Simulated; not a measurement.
The parent structure is W3N4 (space group Pm-3m, No. 221; a = 4.215 Å). Axes: x, y, z lie along the cube axes.

Level of theory: PBE, PAW, cutoff 420 eV, without spin-orbit coupling.

Base values:

| Item | Result |
|---|---|
| Shortest interatomic distance | 3.983 bohr |
| Pressure | 0.0 GPa |

Now apply this change: biaxial strain +1.81 %, plane normal [001], relaxed out of plane (Cartesian); in-plane vectors clamped, the third vector and the atoms free.

### Question
Estimate the effect on the energy relative to the base.

### Answer
The energy rises by 18 meV/atom.

### Question
Predict the new shortest interatomic distance.

### Answer
The shortest interatomic distance falls by 0.025 bohr to 3.958 bohr.

### Question
How does this affect the pressure?

### Answer
The pressure (mean of the normal stresses, compression positive) goes from zero to -9.1 GPa.

Without a gap, meshes like the base's 11×11×11 leave anisotropic stresses uncertain by several tenths of a GPa, and small strain energies with them. Stability against distortions was not tested. The final runs are not spin-polarised.
